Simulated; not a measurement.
Band offset of GaAs/GaAs0.25P0.75 (001) on GaP by the potential line-up, from a (001) superlattice of 6 double layers of GaAs and 6 of GaAs0.25P0.75 (both in the zinc blende type), in-plane lattice that of GaP; the cell holds Ga48As30P18 (the alloy is one fixed pattern in a 16-atom cell, repeated, and so ordered). Offsets are the edge of GaAs0.25P0.75 less that of GaAs.

Values marked by level come from PBE (plane waves to 420 eV, PAW); HSE06 (plane waves to 420 eV, PAW). Geometries and values that name no level are of the first. Spin–orbit coupling is left out; PBE gaps are too small against experiment. Its k-point mesh 4×4×1, Fermi–Dirac width 0.01 eV. HSE06 ran on meshes of its own (5×5×4, 2×2×3); its edges and gaps are taken over the mesh and over extra points off it, mostly where PBE has its edges.

| quantity (eV) | GaAs | GaAs0.25P0.75 |
|---|---|---|
| valence edge over the bulk's mean potential (HSE06) | 1.722 | 2.670 |
| conduction edge over the same (HSE06) | 2.943 | 4.654 |

In the superlattice the mean electrostatic potential energy in GaAs0.25P0.75 lies -1.332 eV against that in GaAs (PBE).

Problem. Work out the offsets and the type of alignment.

Solution. Valence: 2.670 − (1.722) + (-1.332) = -0.384 eV. Conduction: 4.654 − (2.943) + (-1.332) = +0.379 eV. The junction is type I (straddling).
